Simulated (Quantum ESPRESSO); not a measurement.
## Worked example: self-consistent single point of TiSO5 (C2/c, 28 atoms in the cell) in Quantum ESPRESSO

Method: LDA (PZ), GBRV 1.5 ultrasoft (LDA) pseudopotentials (plane waves; Quantum ESPRESSO 7.5).

The input file:

```fortran
&CONTROL
  calculation = 'scf',
  prefix = 'pwscf',
  outdir = './out',
  pseudo_dir = './',
  tprnfor = .true.,
  tstress = .true.,
/
&SYSTEM
  ibrav = 0,
  nat = 28,
  ntyp = 3,
  ecutwfc = 50,
  ecutrho = 400,
  occupations = 'fixed',
  nbnd = 100,
/
&ELECTRONS
  conv_thr = 1.0d-10,
/
ATOMIC_SPECIES
Ti    47.8670  ti_lda_v1.4.uspp.F.UPF
S     32.0600  s_lda_v1.4.uspp.F.UPF
O     15.9990  o_lda_v1.2.uspp.F.UPF
ATOMIC_POSITIONS {crystal}
Ti    0.587540000    0.412460000    0.750000000
Ti    0.412460000    0.587540000    0.250000000
Ti    0.500000000    0.000000000    0.000000000
Ti    0.000000000    0.500000000    0.500000000
S     0.140620000    0.356520000    0.931910000
S     0.859380000    0.643480000    0.068090000
S     0.643480000    0.859380000    0.568090000
S     0.356520000    0.140620000    0.431910000
O     0.858920000    0.162100000    0.585820000
O     0.141080000    0.837900000    0.414180000
O     0.837900000    0.141080000    0.914180000
O     0.162100000    0.858920000    0.085820000
O     0.795460000    0.657260000    0.923200000
O     0.204540000    0.342740000    0.076800000
O     0.342740000    0.204540000    0.576800000
O     0.657260000    0.795460000    0.423200000
O     0.244740000    0.307920000    0.828670000
O     0.755260000    0.692080000    0.171330000
O     0.692080000    0.755260000    0.671330000
O     0.307920000    0.244740000    0.328670000
O     0.873320000    0.532240000    0.657020000
O     0.126680000    0.467760000    0.342980000
O     0.467760000    0.126680000    0.842980000
O     0.532240000    0.873320000    0.157020000
O     0.261390000    0.631490000    0.908420000
O     0.738610000    0.368510000    0.091580000
O     0.368510000    0.738610000    0.591580000
O     0.631490000    0.261390000    0.408420000
K_POINTS {automatic}
3 3 2  0 0 0
CELL_PARAMETERS {bohr}
   4.847827811   -12.999596087     0.000000000
   4.847827811    12.999596087     0.000000000
  -0.095905491     0.000000000    17.881446527
```

Output, abridged:

```
     Message from routine setup:
     using ibrav=0 with symmetry is DISCOURAGED, use correct ibrav instead
     G-vector sticks info
     --------------------
     sticks:   dense  smooth     PW     G-vecs:    dense   smooth      PW
     Sum        4017    2003    569               304365   107579   16333

     bravais-lattice index     =            0
     lattice parameter (alat)  =      13.8741  a.u.
     unit-cell volume          =    2253.7705 (a.u.)^3
     number of atoms/cell      =           28
     number of atomic types    =            3
     number of electrons       =       192.00
     number of Kohn-Sham states=          100
     kinetic-energy cutoff     =      50.0000  Ry
     charge density cutoff     =     400.0000  Ry
     scf convergence threshold =      1.0E-10
     mixing beta               =       0.7000
     number of iterations used =            8  plain     mixing
     Exchange-correlation= SLA  PZ   NOGX NOGC
                           (   1   1   0   0   0   0   0)

     crystal axes: (cart. coord. in units of alat)
               a(1) = (   0.349415  -0.936968   0.000000 )
               a(2) = (   0.349415   0.936968   0.000000 )
               a(3) = (  -0.006913   0.000000   1.288836 )

     reciprocal axes: (cart. coord. in units 2 pi/alat)
               b(1) = (  1.430962 -0.533636  0.007675 )
               b(2) = (  1.430962  0.533636  0.007675 )
               b(3) = ( -0.000000  0.000000  0.775894 )

     ./ti_lda_v1.4.uspp.F.UPF
     Pseudo is Ultrasoft + core correction, Zval = 12.0
     Using radial grid of  851 points,  6 beta functions with:
     Q(r) pseudized with  6 coefficients,  rinner =    1.000   1.000   1.000
                                                       1.000   1.000

     ./s_lda_v1.4.uspp.F.UPF
     Pseudo is Ultrasoft + core correction, Zval =  6.0
     Using radial grid of  907 points,  6 beta functions with:
   [... lines left out ...]
        26        O      tau(  26) = (   0.3862117  -0.3467718   0.1180316  )
        27        O      tau(  27) = (   0.3827555   0.3467718   0.7624493  )
        28        O      tau(  28) = (   0.3091628  -0.3467718   0.5263862  )

     number of k points=     8
                       cart. coord. in units 2pi/alat
        k(    1) = (   0.0000000   0.0000000   0.0000000), wk =   0.1111111
        k(    2) = (   0.0000000   0.0000000  -0.3879471), wk =   0.1111111
        k(    3) = (   0.4769872   0.1778787   0.0025583), wk =   0.4444444
        k(    4) = (   0.4769872   0.1778787  -0.3853888), wk =   0.4444444
        k(    5) = (   0.9539744   0.0000000   0.0051166), wk =   0.2222222
        k(    6) = (   0.9539744   0.0000000  -0.3828305), wk =   0.2222222
        k(    7) = (  -0.0000000  -0.3557575  -0.0000000), wk =   0.2222222
        k(    8) = (  -0.0000000  -0.3557575  -0.3879471), wk =   0.2222222

     Dense  grid:   304365 G-vectors     FFT dimensions: (  90,  90, 120)

     Smooth grid:   107579 G-vectors     FFT dimensions: (  64,  64,  90)

     Initial potential from superposition of free atoms

     starting charge     187.9997, renormalised to     192.0000

     negative rho (up, down):  3.267E-03 0.000E+00
     Self-consistent Calculation

     iteration #  1     ecut=    50.00 Ry     beta= 0.70
     Davidson diagonalization with overlap
     ethr =  1.00E-02,  avg # of iterations =  2.0

     negative rho (up, down):  3.725E-03 0.000E+00

     total energy              =   -1216.20720091 Ry
     estimated scf accuracy    <       7.35094634 Ry

     iteration #  2     ecut=    50.00 Ry     beta= 0.70
     Davidson diagonalization with overlap
     ethr =  3.83E-03,  avg # of iterations =  6.0

     negative rho (up, down):  1.649E-03 0.000E+00

     total energy              =   -1214.41559569 Ry
     estimated scf accuracy    <      29.09026532 Ry

     iteration #  3     ecut=    50.00 Ry     beta= 0.70
     Davidson diagonalization with overlap
     ethr =  3.83E-03,  avg # of iterations =  5.4

     negative rho (up, down):  2.276E-03 0.000E+00

     total energy              =   -1219.97892215 Ry
     estimated scf accuracy    <       6.00846108 Ry

   [... 16 blocks of this kind left out ...]

     iteration # 20     ecut=    50.00 Ry     beta= 0.70
     Davidson diagonalization with overlap
     ethr =  1.28E-13,  avg # of iterations =  6.8

     negative rho (up, down):  3.062E-03 0.000E+00

     total energy              =   -1220.47916254 Ry
     estimated scf accuracy    <          1.5E-09 Ry

     iteration # 21     ecut=    50.00 Ry     beta= 0.70
     Davidson diagonalization with overlap
     ethr =  1.28E-13,  avg # of iterations =  6.0

     negative rho (up, down):  3.062E-03 0.000E+00
     End of self-consistent calculation

          k = 0.0000 0.0000 0.0000 ( 13429 PWs)   bands (ev):

   -51.8451 -51.8450 -51.3672 -51.3672 -28.4907 -28.4905 -28.4503 -28.4501
   -28.3865 -28.3830 -28.0089 -28.0031 -28.0003 -27.9903 -27.9893 -27.9803
   -19.1740 -19.0922 -19.0316 -18.9733 -14.8517 -14.8338 -14.7482 -14.7107
   -14.6402 -14.6369 -14.6288 -14.6170 -14.5728 -14.5669 -14.5558 -14.5018
   -11.6372 -11.4389 -11.0820 -10.8953  -5.4454  -5.0824  -4.6722  -4.6222
    -3.1912  -2.9901  -2.9003  -2.8992  -2.6306  -2.5506  -2.4622  -2.4344
    -2.3293  -2.2213  -2.1181  -1.9783  -0.1754  -0.0903   0.0530   0.1629
     0.3341   0.4148   0.4576   0.5779   0.6002   0.6441   0.6673   0.7206
     0.7640   0.9785   1.0292   1.0908   1.4312   1.4744   1.5603   1.5870
     1.6507   2.0211   2.1354   2.3619   2.4069   2.5132   2.5755   2.6643
     2.6869   2.8056   2.8308   3.0087   3.1407   3.3039   3.3323   3.3651
     3.4375   3.4505   3.5616   3.6402   3.6575   3.7682   3.8574   3.9745
     6.7815   6.7851   6.9770   7.1116

          k = 0.0000 0.0000-0.3879 ( 13440 PWs)   bands (ev):

   -51.8450 -51.8450 -51.3672 -51.3672 -28.4906 -28.4906 -28.4502 -28.4502
   -28.3848 -28.3848 -28.0068 -28.0068 -27.9954 -27.9954 -27.9838 -27.9838
   -19.1368 -19.1368 -18.9994 -18.9994 -14.8279 -14.8279 -14.6999 -14.6999
   -14.6759 -14.6759 -14.6148 -14.6148 -14.5867 -14.5867 -14.5279 -14.5279
   -11.5513 -11.5513 -10.9752 -10.9752  -5.2576  -5.2576  -4.6491  -4.6491
    -3.1383  -3.1383  -2.9146  -2.9146  -2.5383  -2.5383  -2.4485  -2.4485
    -2.1924  -2.1924  -2.1407  -2.1407  -0.0198  -0.0198   0.0819   0.0819
     0.3048   0.3048   0.4349   0.4349   0.5828   0.5828   0.6746   0.6746
     0.8817   0.8817   1.2330   1.2330   1.4744   1.4744   1.6008   1.6008
     1.8303   1.8303   2.1678   2.1678   2.3715   2.3715   2.5333   2.5333
     2.9382   2.9382   3.0631   3.0631   3.1667   3.1667   3.3123   3.3123
     3.3570   3.3570   3.6165   3.6165   3.7257   3.7257   3.8686   3.8686
     6.8015   6.8015   7.1501   7.1501

   [... 6 blocks of this kind left out ...]

   [... lines left out ...]
     highest occupied, lowest unoccupied level (ev):     4.0628    6.7721
!    total energy              =   -1220.47916254 Ry
   [... lines left out ...]

     negative rho (up, down):  3.062E-03 0.000E+00

     Forces acting on atoms (cartesian axes, Ry/au):

     atom    1 type  1   force =     0.00000000   -0.00729191    0.00000000
     atom    2 type  1   force =     0.00000000    0.00729191    0.00000000
     atom    3 type  1   force =     0.00000000    0.00000000    0.00000000
     atom    4 type  1   force =     0.00000000   -0.00000000    0.00000000
     atom    5 type  2   force =     0.00276942    0.00471757    0.00610336
     atom    6 type  2   force =    -0.00276942   -0.00471757   -0.00610336
   [... 17 lines left out ...]
     atom   24 type  3   force =    -0.01096883   -0.00406697   -0.00361318
     atom   25 type  3   force =     0.01902954    0.01453443    0.00473029
     atom   26 type  3   force =    -0.01902954   -0.01453443   -0.00473029
     atom   27 type  3   force =    -0.01902954    0.01453443   -0.00473029
     atom   28 type  3   force =     0.01902954   -0.01453443    0.00473029

     Total force =     0.107791     Total SCF correction =     0.000011

     negative rho (up, down):  3.062E-03 0.000E+00
          total   stress  (Ry/bohr**3)                   (kbar)     P=      -24.40
  -0.00017258  -0.00000000   0.00000037          -25.39       -0.00        0.05
   0.00000000  -0.00015553   0.00000000            0.00      -22.88        0.00
   0.00000037   0.00000000  -0.00016943            0.05        0.00      -24.92

   JOB DONE.
```

The run converged in 21 iterations.

The starting cell comes from a database of computed structures (which also holds hypothetical and non-ambient phases and stackings), without a prior relaxation at this level.

Cost on one core of a shared machine: roughly 20 min.
